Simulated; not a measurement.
## P on the Si site + 1 H in silicon

Computed with PBE, PAW (plane waves to 420 eV). A 2×2×2 supercell of 64 sites was used; the energies come from a 2×2×2 shifted sampling of its zone. Sites at the start: the Si site; H at the bond centre. Finite-size correction: monopole term and site-potential alignment. Dielectric constants: PBE linear response of the host. Host gap at this level: 0.61 eV. Finite-size and sampling errors can reach tenths of an eV here. The semilocal functional narrows the gap, so deep levels can fall outside it. Spin–orbit coupling is left out. Each state is the lowest found from its start.

Formation energies E_f are given with the Fermi level at the valence-band maximum. Chemical conditions: impurity bounded by its compound with the host (Δμ(Si) = 0.00 eV, Δμ(H) = 0.00 eV, Δμ(P) = -0.23 eV, bounded by SiP2 (Pbam); H taken from its element, since no compound that bounds it was computed at this level; only phases computed here count, gases as isolated molecules at 0 K). Reference phases: H: H2 molecule in a box, P: black phosphorus, Si: silicon.

```json
[
 {"charge": "0", "moment (μB)": "not spin-polarised", "point group": "C3v", "largest move off a lattice site (Å)": "1.11", "image correction with alignment (eV)": "0.00", "E_f, impurity bounded by its compound with the host (eV)": "1.40"},
 {"charge": "−1†", "moment (μB)": "quenched", "point group": "–", "largest move off a lattice site (Å)": "1.07", "image correction with alignment (eV)": "0.08", "E_f, impurity bounded by its compound with the host (eV)": "–"}
]
```

† Not settled in this cell, so no level is given: charge −1: a level filled in part, carriers not clearly localised, level within 0.1 eV of a band edge or past it.

Point groups are those of the whole cell at tolerances of 0.03 and 0.1 Å ("near" where only the looser one holds); none is given for unsettled states.

Starting moments that weren't kept: charge −1 began with 1 μB and ended with 0.0.

Not the lowest form: the same atoms on another site or from another start ended lower, by 0.42 eV at charge 0; by 0.38 eV at charge −1. The formation energy above is that of this configuration alone.
